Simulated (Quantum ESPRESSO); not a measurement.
Output of a Quantum ESPRESSO run (abridged):

```
     G-vector sticks info
     --------------------
     sticks:   dense  smooth     PW     G-vecs:    dense   smooth      PW
     Sum        2455    1237    361                79315    28151    4447

     bravais-lattice index     =            4
     lattice parameter (alat)  =       9.4338  a.u.
     unit-cell volume          =     587.3883 (a.u.)^3
     number of atoms/cell      =            6
     number of atomic types    =            3
     number of electrons       =       104.00
     number of Kohn-Sham states=           62
     kinetic-energy cutoff     =      50.0000  Ry
     charge density cutoff     =     400.0000  Ry
     scf convergence threshold =      1.0E-10
     mixing beta               =       0.7000
     number of iterations used =            8  plain     mixing
     Exchange-correlation=  SLA  PZ   NOGX NOGC
                           (   1   1   0   0   0   0   0)

     crystal axes: (cart. coord. in units of alat)
               a(1) = (   1.000000   0.000000   0.000000 )
               a(2) = (  -0.500000   0.866025   0.000000 )
               a(3) = (   0.000000   0.000000   0.807852 )

     reciprocal axes: (cart. coord. in units 2 pi/alat)
               b(1) = (  1.000000  0.577350 -0.000000 )
               b(2) = (  0.000000  1.154701  0.000000 )
               b(3) = (  0.000000 -0.000000  1.237850 )

     ./la_lda_v1.uspp.F.UPF
     Pseudo is Ultrasoft + core correction, Zval = 11.0
     Using radial grid of  995 points,  8 beta functions with:
     Q(r) pseudized with  8 coefficients,  rinner =    1.700   1.700   1.700
                                                       1.700   1.700   1.700
                                                       1.700

     ./cu_lda_v1.2.uspp.F.UPF
     Pseudo is Ultrasoft + core correction, Zval = 19.0
     Using radial grid of  867 points,  6 beta functions with:
     Q(r) pseudized with  8 coefficients,  rinner =    1.150   1.150   1.150
                                                       1.150   1.150

     ./ni_lda_v1.4.uspp.F.UPF
     Pseudo is Ultrasoft + core correction, Zval = 18.0
     Using radial grid of  865 points,  6 beta functions with:
     Q(r) pseudized with 10 coefficients,  rinner =    0.980   0.980   0.980
                                                       0.980   0.980

     atomic species   valence    mass     pseudopotential
     La               11.00   138.90550     La( 1.00)
     Cu               19.00    63.54600     Cu( 1.00)
     Ni               18.00    58.69340     Ni( 1.00)

     24 Sym. Ops., with inversion, found

   Cartesian axes

     site n.     atom                  positions (alat units)
         1        La     tau(   1) = (   0.0000000   0.0000000   0.0000000  )
         2        Cu     tau(   2) = (   0.5000000   0.0000000   0.4039260  )
         3        Cu     tau(   3) = (   0.2500000   0.4330127   0.4039260  )
         4        Cu     tau(   4) = (  -0.2500000   0.4330127   0.4039260  )
         5        Ni     tau(   5) = (   0.0000000   0.5773503   0.0000000  )
         6        Ni     tau(   6) = (   0.5000000   0.2886751   0.0000000  )

     number of k points=    40  Fermi-Dirac smearing, width (Ry)=  0.0073
                       cart. coord. in units 2pi/alat
        k(    1) = (   0.0000000   0.0000000   0.0000000), wk =   0.0051020
        k(    2) = (   0.0000000   0.0000000   0.1547313), wk =   0.0102041
        k(    3) = (   0.0000000   0.0000000   0.3094626), wk =   0.0102041
   [... 37 lines left out ...]

     Dense  grid:    79315 G-vectors     FFT dimensions: (  64,  64,  50)

     Smooth grid:    28151 G-vectors     FFT dimensions: (  45,  45,  36)

     Initial potential from superposition of free atoms

     starting charge      96.9713, renormalised to     104.0000

     negative rho (up, down):  9.080E-02 0.000E+00

     Self-consistent Calculation

     iteration #  1     ecut=    50.00 Ry     beta= 0.70
     Davidson diagonalization with overlap
     ethr =  1.00E-02,  avg # of iterations =  3.4

     total energy              =   -1725.49449808 Ry
     estimated scf accuracy    <     337.95299525 Ry

     iteration #  2     ecut=    50.00 Ry     beta= 0.70
     Davidson diagonalization with overlap
     ethr =  1.00E-02,  avg # of iterations =  6.1

     total energy              =   -2046.99491591 Ry
     estimated scf accuracy    <     499.06080090 Ry

     iteration #  3     ecut=    50.00 Ry     beta= 0.70
     Davidson diagonalization with overlap
     ethr =  1.00E-02,  avg # of iterations =  2.6

     total energy              =   -2029.88104593 Ry
     estimated scf accuracy    <     149.25417713 Ry

   [... 29 blocks of this kind left out ...]

     iteration # 33     ecut=    50.00 Ry     beta= 0.70
     Davidson diagonalization with overlap
     ethr =  5.31E-11,  avg # of iterations =  3.2

     negative rho (up, down):  5.954E-02 0.000E+00

     total energy              =   -1999.36050331 Ry
     estimated scf accuracy    <          5.2E-10 Ry

     iteration # 34     ecut=    50.00 Ry     beta= 0.70
     Davidson diagonalization with overlap
     ethr =  4.99E-13,  avg # of iterations =  4.6

     negative rho (up, down):  5.954E-02 0.000E+00

     End of self-consistent calculation

          k = 0.0000 0.0000 0.0000 (  3533 PWs)   bands (ev):

   -96.4783 -96.4681 -96.4681 -86.4985 -86.4963 -54.3545 -54.3286 -54.3286
   -54.3087 -54.2977 -54.2977 -54.2821 -54.2557 -54.2557 -47.4066 -47.4050
   -47.3187 -47.3187 -47.3032 -47.3032 -16.5533  -0.3823  -0.3823  -0.1200
   [... 5 lines left out ...]

          k = 0.0000 0.0000 0.1547 (  3545 PWs)   bands (ev):

   -96.4783 -96.4681 -96.4681 -86.4985 -86.4963 -54.3546 -54.3286 -54.3286
   -54.3086 -54.2978 -54.2978 -54.2821 -54.2557 -54.2557 -47.4068 -47.4049
   -47.3186 -47.3186 -47.3032 -47.3032 -16.5486  -0.3757  -0.3757  -0.2017
   [... 5 lines left out ...]

   [... 38 blocks of this kind left out ...]

     the Fermi energy is    15.5234 ev

!    total energy              =   -1999.36050331 Ry
     estimated scf accuracy    <          2.4E-11 Ry
     smearing contrib. (-TS)   =      -0.00554714 Ry
     internal energy E=F+TS    =   -1999.35495618 Ry

     The total energy is F=E-TS. E is the sum of the following terms:
     one-electron contribution =   -1476.42068576 Ry
     hartree contribution      =     798.06789780 Ry
     xc contribution           =    -233.85442243 Ry
     ewald contribution        =   -1087.14774579 Ry

     convergence has been achieved in  34 iterations

     negative rho (up, down):  5.954E-02 0.000E+00

     Forces acting on atoms (cartesian axes, Ry/au):

     atom    1 type  1   force =     0.00000000   -0.00000000   -0.00000000
   [... zero for the other atoms too ...]

     Total force =     0.000000     Total SCF correction =     0.000000

     negative rho (up, down):  5.954E-02 0.000E+00
          total   stress  (Ry/bohr**3)                   (kbar)     P=      -63.01
  -0.00042584   0.00000000   0.00000000          -62.64        0.00        0.00
   0.00000000  -0.00042584   0.00000000            0.00      -62.64        0.00
   0.00000000   0.00000000  -0.00043340            0.00        0.00      -63.76

   JOB DONE.
```

What input produced this log?

Other spellings and defaults could give the same log, and not every line can be read from it. The input that was run (DFT, LDA (PZ), plane waves, GBRV 1.5 ultrasoft (LDA) pseudopotentials):

```fortran
&control
  calculation = 'scf'
  prefix = 'lacu3ni2'
  outdir = './tmp/'
  pseudo_dir = './'
  tprnfor = .true.
  tstress = .true.
/
&system
  ibrav = 4
  celldm(1) = 9.43382086
  celldm(3) = 0.8078520252
  nat = 6
  ntyp = 3
  ecutwfc = 50
  ecutrho = 400
  occupations = 'smearing'
  smearing = 'fermi-dirac'
  degauss = 0.0073499
/
&electrons
  conv_thr = 1e-10
  mixing_beta = 0.7
/
ATOMIC_SPECIES
La   138.9055  la_lda_v1.uspp.F.UPF
Cu    63.5460  cu_lda_v1.2.uspp.F.UPF
Ni    58.6934  ni_lda_v1.4.uspp.F.UPF
ATOMIC_POSITIONS alat
La    0.00000000    0.00000000    0.00000000
Cu    0.50000000    0.00000000    0.40392601
Cu    0.25000000    0.43301270    0.40392601
Cu   -0.25000000    0.43301270    0.40392601
Ni    0.00000000    0.57735027    0.00000000
Ni    0.50000000    0.28867514    0.00000000
K_POINTS automatic
7 7 8  0 0 0
```

The starting cell comes from a database of computed structures (which also holds hypothetical and non-ambient phases and stackings), without a prior relaxation at this level. Its lattice was rescaled by a random factor within 2.5 % of one. Spin polarisation is off. With a pressure of about -6 GPa the cell is away from its equilibrium volume at this level.
